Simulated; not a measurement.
**What tensor shear ε_xy = +1.14 % does to GaSb**

Start from GaSb in the zinc blende structure (space group F-43m, No. 216; a = 6.049 Å). Axes: x, y, z lie along the cube axes.

The change: a pure shear with ε_xy = ε_yx = 0.0114; the atoms relax in the strained cell.

The values are results of plane-wave PAW DFT at the LDA level (unnamed code 420 eV), no SOC, not measurements. k-mesh 13×13×13 (Γ-centred); smearing 0.05 eV (Fermi–Dirac).

The volume per atom remains 27.66 Å³ and the space group goes from F-43m (No. 216) to Imm2 (No. 44). The shortest interatomic distance falls by 0.8 pm (261.9 pm → 261.1 pm) and the energy goes up by 1.9 meV/atom. The pressure (mean of the normal stresses, compression positive) is still 0.0 GPa and the band gap falls to 0.01 eV (base: 0.07 eV) (uncertain: in both cells the smeared Fermi level lies just inside the conduction band). The largest internal atomic displacement amounts to 0.010 Å and the stress (xx, yy, zz, yz, xz, xy; compression positive) amounts to (0.0, 0.0, 0.0, 0.0, 0.0, -1.0) GPa (rough).

With so small a gap, meshes like the base's 13×13×13 leave anisotropic stresses uncertain by several tenths of a GPa, and small strain energies with them. With Sb present, leaving out spin-orbit coupling can change the band edges. No phonon test of stability was made. All final runs are without spin polarisation. A zero or small gap of GaSb can be the functional's error rather than a property of the material.
